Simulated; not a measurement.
Base system: Si (space group Ia-3, No. 206; a = 6.6016 Å).

Structures relaxed with PBEsol, no spin-orbit coupling.

Base:

Simulated powder pattern, Cu Kα, λ = 1.54184 Å (kinematic, ideal powder, no thermal factors, no anomalous dispersion; the 8 strongest lines at most, above 2 %, up to 2θ = 90°):

```csv
2θ (°),I/Imax (%),hkl
27.01,17,(200)
33.24,100,(211)
51.82,70,(321)
55.69,18,(400)
66.42,5.9,(332)
73.09,7.9,(413)
79.53,12,(512)
82.69,8.2,(440)
```

The change: the cell is scaled by 0.9770 in all directions, atoms relaxed at fixed cell.

After the change:

Simulated powder pattern, Cu Kα, λ = 1.54184 Å (kinematic, ideal powder, no thermal factors, no anomalous dispersion; the 8 strongest lines at most, above 2 %, up to 2θ = 90°):

```json
[
 {"2θ (°)": "27.66", "I/Imax (%)": "14", "hkl": "(200)"},
 {"2θ (°)": "34.05", "I/Imax (%)": "100", "hkl": "(211)"},
 {"2θ (°)": "53.13", "I/Imax (%)": "67", "hkl": "(321)"},
 {"2θ (°)": "57.12", "I/Imax (%)": "18", "hkl": "(400)"},
 {"2θ (°)": "68.20", "I/Imax (%)": "6.7", "hkl": "(332)"},
 {"2θ (°)": "75.10", "I/Imax (%)": "6.4", "hkl": "(413)"},
 {"2θ (°)": "81.79", "I/Imax (%)": "12", "hkl": "(512)"},
 {"2θ (°)": "85.09", "I/Imax (%)": "9.0", "hkl": "(440)"}
]
```

The indices refer to the base's conventional cell; one index is shown for lines that coincide.

The cells carry an imposed strain or load. Whether these cells are dynamically stable was not tested. This is not the structure that Si has at room temperature and ambient pressure.
